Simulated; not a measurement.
Subject: the energy of configuration A over configuration B. The value is E(A) − E(B).

Cell A: a supercell of 120 sites of Ga2O3 (C2/m) with Si on a Ga site (6 O at 1.80–1.92 Å); partly filled levels (Si is a shallow donor, and its extra electron sits at the conduction-band edge) with PBE; an odd number of electrons; spin state with PBE: no moments, k-point mesh 2×3×2.
```xyz
120
Lattice="12.4542 0.0000 0.0124 0.0000 9.2499 0.0000 -2.7960 0.0000 11.4179" Properties=species:S:1:pos:R:3 pbc="T T T"
Ga     7.7527     0.0022     1.8028
Ga     9.5212     1.5449     3.9325
Ga     6.1875     1.5512     4.5202
Ga    11.0468    -0.0008     1.1884
Ga     1.5295     1.5398     1.7975
Ga     3.2821     0.0025     3.9286
Ga     0.0082     0.0044     4.5434
Ga     4.8248     1.5616     1.1808
O     12.0522     1.5465     1.4970
O      5.1996    -0.0015     4.2432
O      7.5754     1.5542     3.2365
O      9.6774     0.0036     2.5030
O      9.1840     0.0010     5.0967
O      8.1149     1.5355     0.6308
O      5.7939     0.0086     1.4893
O     -0.9689     1.5561     4.2365
O      1.4013     0.0342     3.2318
O      3.4778     1.6985     2.5651
O      3.0114     1.7082     5.0088
O      1.9246     0.0149     0.6371
Ga     6.3491     0.0059     7.4978
Ga     8.1243     1.5378     9.6321
Ga     4.8422     1.5416    10.2503
Ga     9.6531    -0.0014     6.8958
Ga     0.1359     1.5399     7.5202
Ga     1.8992     0.0011     9.6326
Ga    -1.3766     0.0022    10.2518
Ga     3.4091     1.5714     6.8677
O     10.6556     1.5403     7.1891
O      3.8385     0.0018     9.9500
O      6.2016     1.5366     8.9252
O      8.2790     0.0004     8.2005
O      7.7751    -0.0025    10.8076
O      6.6793     1.5550     6.3101
O      4.3939     0.0164     7.1244
O     -2.3868     1.5391     9.9682
O     -0.0185     0.0030     8.9314
O      2.0608     1.5457     8.1957
O      1.5355     1.5440    10.8083
O      0.5198     0.0083     6.3308
Ga     7.7750     3.0833     1.7966
Ga     9.5212     4.6217     3.9325
Ga     6.1875     4.6154     4.5202
Ga    11.0397     3.0833     1.1811
Ga     1.5295     4.6268     1.7975
Si     3.3014     3.0833     3.8764
Ga     0.0396     3.0833     4.5691
Ga     4.8248     4.6050     1.1808
O     12.0522     4.6201     1.4970
O      5.0888     3.0833     4.1913
O      7.5754     4.6124     3.2365
O      9.6783     3.0833     2.5016
O      9.1784     3.0833     5.0993
O      8.1149     4.6311     0.6308
O      5.8420     3.0833     1.4647
O     -0.9689     4.6105     4.2365
O      1.5130     3.0833     3.3268
O      3.4778     4.4681     2.5651
O      3.0114     4.4584     5.0088
O      1.8676     3.0833     0.6513
Ga     6.3683     3.0833     7.5100
Ga     8.1243     4.6288     9.6321
Ga     4.8422     4.6250    10.2503
Ga     9.6554     3.0833     6.8945
Ga     0.1359     4.6267     7.5202
Ga     1.8984     3.0833     9.6318
Ga    -1.3900     3.0833    10.2570
Ga     3.4091     4.5952     6.8677
O     10.6556     4.6263     7.1891
O      3.8380     3.0833     9.9648
O      6.2016     4.6300     8.9252
O      8.2841     3.0833     8.2033
O      7.7703     3.0833    10.8023
O      6.6793     4.6116     6.3101
O      4.4269     3.0833     7.1918
O     -2.3868     4.6275     9.9682
O     -0.0235     3.0833     8.9468
O      2.0608     4.6209     8.1957
O      1.5355     4.6226    10.8083
O      0.5091     3.0833     6.3582
Ga     7.7527     6.1644     1.8028
Ga     9.5199     7.7083     3.9279
Ga     6.2209     7.7083     4.5368
Ga    11.0468     6.1674     1.1884
Ga     1.5506     7.7083     1.7807
Ga     3.2821     6.1641     3.9286
Ga     0.0082     6.1622     4.5434
Ga     4.8134     7.7083     1.1712
O     12.0653     7.7083     1.4845
O      5.1996     6.1681     4.2432
O      7.5884     7.7083     3.2309
O      9.6774     6.1630     2.5030
O      9.1840     6.1656     5.0967
O      8.0890     7.7083     0.6354
O      5.7939     6.1580     1.4893
O     -0.9757     7.7083     4.2337
O      1.4013     6.1324     3.2318
O      3.4473     7.7083     2.4949
O      2.9090     7.7083     5.0913
O      1.9246     6.1517     0.6371
Ga     6.3491     6.1607     7.4978
Ga     8.1222     7.7083     9.6304
Ga     4.8373     7.7083    10.2506
Ga     9.6531     6.1681     6.8958
Ga     0.1477     7.7083     7.5003
Ga     1.8992     6.1655     9.6326
Ga    -1.3766     6.1644    10.2518
Ga     3.4021     7.7083     6.8909
O     10.6622     7.7083     7.1854
O      3.8385     6.1648     9.9500
O      6.1902     7.7083     8.9227
O      8.2790     6.1663     8.2005
O      7.7751     6.1691    10.8076
O      6.6919     7.7083     6.3317
O      4.3939     6.1502     7.1244
O     -2.3790     7.7083     9.9734
O     -0.0185     6.1636     8.9314
O      2.0556     7.7083     8.2111
O      1.5401     7.7083    10.7979
O      0.5198     6.1583     6.3308
```

Cell B: a supercell of 120 sites of Ga2O3 (C2/m) with Si on a Ga site (4 O at 1.66–1.68 Å); partly filled levels (again the donor's electron at the conduction-band edge) with PBE; an odd number of electrons; spin state with PBE: no moments, k-point mesh 2×3×2.
```
CELL_PARAMETERS angstrom
     12.45416     0.00000     0.01245
      0.00000     9.24990     0.00000
     -2.79596     0.00000    11.41789
ATOMIC_POSITIONS crystal
  Ga 0.65862 0.00000 0.15732
  Ga 0.84070 0.16652 0.34304
  Ga 0.58889 0.16695 0.39669
  Ga 0.91024 0.00000 0.10280
  Ga 0.15881 0.16643 0.15661
  Ga 0.34123 0.00000 0.34325
  Ga 0.08974 0.00000 0.39723
  Ga 0.41015 0.16622 0.10372
  O  0.99667 0.16695 0.12842
  O  0.50332 0.00000 0.37182
  O  0.67296 0.16708 0.28228
  O  0.82604 0.00000 0.21803
  O  0.83461 0.00000 0.44607
  O  0.66370 0.16691 0.05495
  O  0.49631 0.00000 0.12888
  O  0.00305 0.16601 0.37147
  O  0.17408 0.00000 0.28258
  O  0.32636 0.16660 0.21881
  O  0.33737 0.16748 0.44615
  O  0.16441 0.00000 0.05466
  Ga 0.65689 0.00000 0.65787
  Ga 0.84254 0.16697 0.84277
  Ga 0.59041 0.16643 0.89817
  Ga 0.91012 0.00000 0.60275
  Ga 0.15865 0.16633 0.65638
  Ga 0.34186 0.00000 0.84378
  Ga 0.09085 0.00000 0.89728
  Ga 0.40893 0.16905 0.60297
  O  0.99667 0.16636 0.62876
  O  0.50405 0.00000 0.87249
  O  0.67192 0.16898 0.78086
  O  0.82497 0.00000 0.71718
  O  0.83680 0.00000 0.94474
  O  0.65710 0.16904 0.55570
  O  0.49392 0.00000 0.62934
  O  0.00561 0.16757 0.87141
  O  0.17460 0.00000 0.78158
  O  0.32729 0.16757 0.71888
  O  0.33583 0.16564 0.94655
  O  0.16506 0.00000 0.55422
  Ga 0.65840 0.33354 0.15703
  Ga 0.84080 0.50000 0.34293
  Ga 0.58999 0.50000 0.39695
  Ga 0.90980 0.33328 0.10282
  Ga 0.15824 0.50000 0.15822
  Ga 0.34170 0.33184 0.34290
  Ga 0.08824 0.33290 0.39667
  Ga 0.40918 0.50000 0.10250
  O  0.99624 0.50000 0.12838
  O  0.50298 0.33416 0.37234
  O  0.67309 0.50000 0.28180
  O  0.82597 0.33340 0.21800
  O  0.83564 0.33313 0.44573
  O  0.66277 0.50000 0.05404
  O  0.49525 0.33360 0.12771
  O  0.00295 0.50000 0.37146
  O  0.17533 0.33531 0.28446
  O  0.32806 0.50000 0.22270
  O  0.34321 0.50000 0.46033
  O  0.16588 0.33419 0.05544
  Ga 0.66077 0.33543 0.65834
  Ga 0.84354 0.50000 0.84395
  Ga 0.58932 0.50000 0.89714
  Ga 0.91094 0.33333 0.60236
  Ga 0.15863 0.50000 0.65398
  Ga 0.34273 0.32928 0.84462
  Ga 0.09245 0.33390 0.89742
  Si 0.40922 0.50000 0.60092
  O  0.99676 0.50000 0.62824
  O  0.50359 0.33278 0.86894
  O  0.67327 0.50000 0.78121
  O  0.82718 0.33332 0.71791
  O  0.83661 0.33332 0.94513
  O  0.66343 0.50000 0.55459
  O  0.48643 0.35043 0.62438
  O  0.00572 0.50000 0.87173
  O  0.17732 0.33696 0.78136
  O  0.33193 0.50000 0.69980
  O  0.33927 0.50000 0.94181
  O  0.16251 0.33225 0.55356
  Ga 0.65840 0.66646 0.15703
  Ga 0.84070 0.83348 0.34304
  Ga 0.58889 0.83305 0.39669
  Ga 0.90980 0.66672 0.10282
  Ga 0.15881 0.83357 0.15661
  Ga 0.34170 0.66816 0.34290
  Ga 0.08824 0.66710 0.39667
  Ga 0.41015 0.83378 0.10372
  O  0.99667 0.83305 0.12842
  O  0.50298 0.66584 0.37234
  O  0.67296 0.83292 0.28228
  O  0.82597 0.66660 0.21800
  O  0.83564 0.66687 0.44573
  O  0.66370 0.83309 0.05495
  O  0.49525 0.66640 0.12771
  O  0.00305 0.83399 0.37147
  O  0.17533 0.66469 0.28446
  O  0.32636 0.83340 0.21881
  O  0.33737 0.83252 0.44615
  O  0.16588 0.66581 0.05544
  Ga 0.66077 0.66457 0.65834
  Ga 0.84254 0.83303 0.84277
  Ga 0.59041 0.83357 0.89817
  Ga 0.91094 0.66667 0.60236
  Ga 0.15865 0.83367 0.65638
  Ga 0.34273 0.67072 0.84462
  Ga 0.09245 0.66610 0.89742
  Ga 0.40893 0.83095 0.60297
  O  0.99667 0.83364 0.62876
  O  0.50359 0.66722 0.86894
  O  0.67192 0.83102 0.78086
  O  0.82718 0.66668 0.71791
  O  0.83661 0.66668 0.94513
  O  0.65710 0.83096 0.55570
  O  0.48643 0.64957 0.62438
  O  0.00561 0.83243 0.87141
  O  0.17732 0.66304 0.78136
  O  0.32729 0.83243 0.71888
  O  0.33583 0.83436 0.94655
  O  0.16251 0.66775 0.55356
```

Plane-wave PAW calculations with the program, its default PAW set, cutoff 420 eV, 500 eV for r2SCAN. The structures are at rest with PBE, within the held lattices; other levels are single points on them. Neutral cells; Fermi-Dirac smearing of at most 0.05 eV in the solids, energies taken to zero width. The lattices are those relaxed with PBE, so at other levels the solids can be strained, which adds to the spread. Both cells are relaxed on a coarser mesh till forces fall under 0.03 eV/Å, which some starts already meet; only cell A's start was prepared with the learned potential CHGNet. A dispersion term (D3(BJ), or D4 for r2SCAN) was computed beside these levels and is taken off wherever the name lacks it. The PAW files were made for PBE and serve at the other functionals too. Space groups of crystals are read within 0.01 Å. Nuclei at rest; no vibrational terms. No structure search was made; lower ones may exist. Values are for these cell sizes. Cell A has symmetry Pm within 0.02 Å and got no random move, so less symmetric positions, which may lie lower, weren't tried. Cell B has symmetry Pm within 0.02 Å and got no random move, so less symmetric positions, which may lie lower, weren't tried.

**Question.** Estimate the value that r2SCAN returns for this input.

**Answer.** 0.98 eV for A less B, so B lies lower.

**Question.** How does the value move with the functional?

**Answer.** 
```json
[
 {"Level": "PBE", "value (eV)": "0.74", "less r2SCAN": "-0.24"}
]
```

The levels shown span 0.24 eV, from PBE (0.74) to r2SCAN (0.98).
